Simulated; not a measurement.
A structure of Au-slab on MoSe2 (a run towards one local minimum of the spacing) (MoSe2 trigonal-prismatic (1H); layers strained to one cell) off equilibrium:

```
CELL_PARAMETERS angstrom
      5.68508     0.00000     0.00000
     -2.84254     4.92342     0.00000
      0.00000     0.00000    31.34100
ATOMIC_POSITIONS crystal
  Se 0.33333 0.00000 0.28716
  Se 0.66667 0.66667 0.28716
  Se 0.00000 0.33333 0.28716
  Mo 0.33333 0.33333 0.34045
  Mo 0.66667 0.00000 0.34045
  Mo 0.00000 0.66667 0.34045
  Se 0.33333 0.00000 0.39373
  Se 0.66667 0.66667 0.39373
  Se 0.00000 0.33333 0.39373
  Au 0.33333 0.16667 0.48626
  Au 0.33333 0.66667 0.48626
  Au 0.83333 0.16667 0.48626
  Au 0.83333 0.66667 0.48626
  Au 0.50000 0.50000 0.56179
  Au 0.50000 0.00000 0.56179
  Au 0.00000 0.50000 0.56179
  Au 0.00000 0.00000 0.56179
  Au 0.66667 0.33333 0.63732
  Au 0.66667 0.83333 0.63732
  Au 0.16667 0.33333 0.63732
  Au 0.16667 0.83333 0.63732
  Au 0.33333 0.16667 0.71285
  Au 0.33333 0.66667 0.71285
  Au 0.83333 0.16667 0.71285
  Au 0.83333 0.66667 0.71285
```

Computed with PBE+D3(BJ) (plane waves to 420 eV, PAW). Spin–orbit coupling is left out; the runs are not spin-polarised. Its k-point mesh 9×9×1, Fermi–Dirac width 0.05 eV. A dipole correction is on.

Q: What forces act on the atoms (eV/Å, in the order given)?

A: 
| atom | Fx | Fy | Fz |
|---|---|---|---|
| Se1 | -0.004 | 0.006 | -0.073 |
| Se2 | 0.007 | 0.001 | -0.073 |
| Se3 | -0.003 | -0.007 | -0.073 |
| Mo4 | 0.006 | -0.007 | 0.039 |
| Mo5 | 0.003 | 0.008 | 0.039 |
| Mo6 | -0.009 | -0.001 | 0.039 |
| Se7 | -0.024 | 0.042 | 0.141 |
| Se8 | 0.048 | 0.000 | 0.141 |
| Se9 | -0.024 | -0.042 | 0.141 |
| Au10 | 0.036 | -0.066 | -0.502 |
| Au11 | 0.000 | 0.000 | -0.410 |
| Au12 | 0.039 | 0.064 | -0.502 |
| Au13 | -0.075 | 0.002 | -0.502 |
| Au14 | -0.002 | -0.018 | 0.194 |
| Au15 | 0.016 | 0.007 | 0.194 |
| Au16 | -0.014 | 0.011 | 0.194 |
| Au17 | 0.000 | 0.000 | 0.178 |
| Au18 | 0.000 | 0.000 | -0.227 |
| Au19 | 0.002 | -0.002 | -0.242 |
| Au20 | -0.003 | 0.000 | -0.242 |
| Au21 | 0.001 | 0.003 | -0.242 |
| Au22 | 0.004 | 0.000 | 0.445 |
| Au23 | 0.000 | 0.000 | 0.449 |
| Au24 | -0.002 | 0.003 | 0.445 |
| Au25 | -0.002 | -0.003 | 0.445 |
